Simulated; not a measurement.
Start of a relaxation of bcc V (1 1 0) on 3C silicon carbide (1 1 0) (film strained to the substrate, started from cuts of the bulks and a machine-learned relaxation; slabs C10Si10 and V10, which can lie off the formulas), prepared with a machine-learned potential:

```yaml
crystal:
  lattice:
    - [3.09713, 0.00000, -0.02716]
    - [3.09713, 4.38000, 0.07567]
    - [-2.04957, -0.79789, 25.19006]
  atoms:
    - { symbol: C, position: [0.91512, 0.31193, 0.02049] }
    - { symbol: C, position: [0.92472, 0.84480, 0.08878] }
    - { symbol: C, position: [0.96609, 0.34394, 0.14744] }
    - { symbol: C, position: [0.00278, 0.85040, 0.21022] }
    - { symbol: C, position: [0.04649, 0.35523, 0.27119] }
    - { symbol: C, position: [0.09826, 0.86018, 0.33290] }
    - { symbol: C, position: [0.15168, 0.36426, 0.39390] }
    - { symbol: C, position: [0.20524, 0.86513, 0.45654] }
    - { symbol: C, position: [0.24614, 0.36990, 0.51538] }
    - { symbol: C, position: [0.32640, 0.83793, 0.58275] }
    - { symbol: Si, position: [0.17654, 0.09059, 0.08580] }
    - { symbol: Si, position: [0.14440, 0.58798, 0.02752] }
    - { symbol: Si, position: [0.25281, 0.09993, 0.20997] }
    - { symbol: Si, position: [0.21854, 0.59263, 0.14945] }
    - { symbol: Si, position: [0.34893, 0.10922, 0.33265] }
    - { symbol: Si, position: [0.29744, 0.60453, 0.27165] }
    - { symbol: Si, position: [0.45578, 0.11315, 0.45458] }
    - { symbol: Si, position: [0.40304, 0.61340, 0.39421] }
    - { symbol: Si, position: [0.54494, 0.11365, 0.57592] }
    - { symbol: Si, position: [0.50361, 0.61490, 0.51761] }
    - { symbol: V, position: [0.07809, 0.61612, 0.63065] }
    - { symbol: V, position: [0.10396, 0.10989, 0.65230] }
    - { symbol: V, position: [0.70671, 0.09950, 0.72522] }
    - { symbol: V, position: [0.70806, 0.60060, 0.72140] }
    - { symbol: V, position: [0.35306, 0.59431, 0.80054] }
    - { symbol: V, position: [0.34338, 0.09335, 0.80178] }
    - { symbol: V, position: [0.98131, 0.08982, 0.88109] }
    - { symbol: V, position: [0.98429, 0.58951, 0.87799] }
    - { symbol: V, position: [0.58864, 0.58700, 0.95125] }
    - { symbol: V, position: [0.60337, 0.09375, 0.97143] }
```

Computed with PBE (plane waves to 420 eV, PAW). Spin–orbit coupling is left out; the runs are not spin-polarised. Its k-point mesh 12×7×1, Fermi–Dirac width 0.05 eV.

Held fixed: cell quantities a, b, gamma; free forces relaxed under 0.04 eV/Å.

What does it relax into, and how much energy is released?

The energy falls by 0.724 eV, and the end has space group P1.

```yaml
crystal:
  lattice:
    - [3.09641, 0.00114, -0.07201]
    - [3.09669, 4.38070, 0.04811]
    - [-2.41100, -0.70691, 25.54565]
  atoms:
    - { symbol: C, position: [0.83574, 0.33552, 0.02503] }
    - { symbol: C, position: [0.88349, 0.85171, 0.09056] }
    - { symbol: C, position: [0.94316, 0.34900, 0.14929] }
    - { symbol: C, position: [0.00275, 0.84917, 0.21095] }
    - { symbol: C, position: [0.06103, 0.34919, 0.27116] }
    - { symbol: C, position: [0.12018, 0.84927, 0.33235] }
    - { symbol: C, position: [0.17835, 0.34940, 0.39256] }
    - { symbol: C, position: [0.23809, 0.84941, 0.45422] }
    - { symbol: C, position: [0.29219, 0.35226, 0.51295] }
    - { symbol: C, position: [0.37214, 0.83626, 0.57847] }
    - { symbol: Si, position: [0.13211, 0.10040, 0.08777] }
    - { symbol: Si, position: [0.06644, 0.60953, 0.02961] }
    - { symbol: Si, position: [0.25245, 0.09892, 0.21036] }
    - { symbol: Si, position: [0.19513, 0.59825, 0.15052] }
    - { symbol: Si, position: [0.36980, 0.09928, 0.33194] }
    - { symbol: Si, position: [0.31144, 0.59920, 0.27157] }
    - { symbol: Si, position: [0.48769, 0.09865, 0.45298] }
    - { symbol: Si, position: [0.42918, 0.59916, 0.39314] }
    - { symbol: Si, position: [0.59354, 0.11027, 0.57390] }
    - { symbol: Si, position: [0.54623, 0.60096, 0.51574] }
    - { symbol: V, position: [0.15956, 0.60693, 0.63838] }
    - { symbol: V, position: [0.16781, 0.10880, 0.64891] }
    - { symbol: V, position: [0.75488, 0.10062, 0.72440] }
    - { symbol: V, position: [0.75236, 0.60088, 0.72121] }
    - { symbol: V, position: [0.34060, 0.59992, 0.80164] }
    - { symbol: V, position: [0.34012, 0.09985, 0.80187] }
    - { symbol: V, position: [0.92674, 0.10023, 0.88228] }
    - { symbol: V, position: [0.92456, 0.60013, 0.87912] }
    - { symbol: V, position: [0.49496, 0.60808, 0.95462] }
    - { symbol: V, position: [0.50709, 0.10627, 0.96511] }
```
